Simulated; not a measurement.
**P on the Si site (alpha quartz host)**

Level of theory: PBE, PAW (plane waves to 420 eV). The supercell holds 72 host sites (2×2×2 repeats of the unit cell), with a 2×2×2 Γ-centred k-point sampling for the final energies. Site at the start: the Si site. Energies of charged states are corrected for periodic images (point charge plus alignment at distant sites). Dielectric constants: PBE linear response of the host. Host gap at this level: 5.68 eV. These values are not converged in cell size to better than tenths of an eV. The semilocal functional narrows the gap, so deep levels can fall outside it. Spin–orbit coupling is left out. Each state is the lowest found from its start.

Formation energies E_f are given with the Fermi level at the valence-band maximum. Chemical conditions: O-rich (Δμ(Si) = -8.33 eV, Δμ(P) = -6.72 eV, bounded by P2O5 (Pnma); only phases computed here count, gases as isolated molecules at 0 K); Si-rich (Δμ(Si) = 0.00 eV, Δμ(P) = -0.23 eV, bounded by SiP2 (Pbam); only phases computed here count, gases as isolated molecules at 0 K). Reference phases: P: black phosphorus, Si: silicon.

```csv
charge,moment (μB),point group,largest move off a lattice site (Å),image correction with alignment (eV),"E_f, O-rich (eV)","E_f, Si-rich (eV)"
+1,not spin-polarised,C2,0.13,0.40,-1.40,0.43
0*,quenched,C2,0.07,–,–,–
−1,not spin-polarised,C2,0.79,0.37,7.54,9.36
```

* At this level the carrier isn't localised at the defect: at charge 0 electrons occupy the conduction band. This doesn't show that the defect is shallow: a semilocal functional can miss a localised electron, and at charge −1 the lattice distorts strongly around the defect. The neutral state is given no level here.

Point groups are those of the whole cell at tolerances of 0.03 and 0.1 Å ("near" where only the looser one holds); none is given for unsettled states.

Starting moments that weren't kept: charge 0 began with 1 μB and ended with 0.0.

Only one start was run for each charge, so lower states with other distortions may exist.

Flagged in the runs: a host whose relaxation on this sampling wasn't shown to rest, a strain field that reaches the edge of the cell.
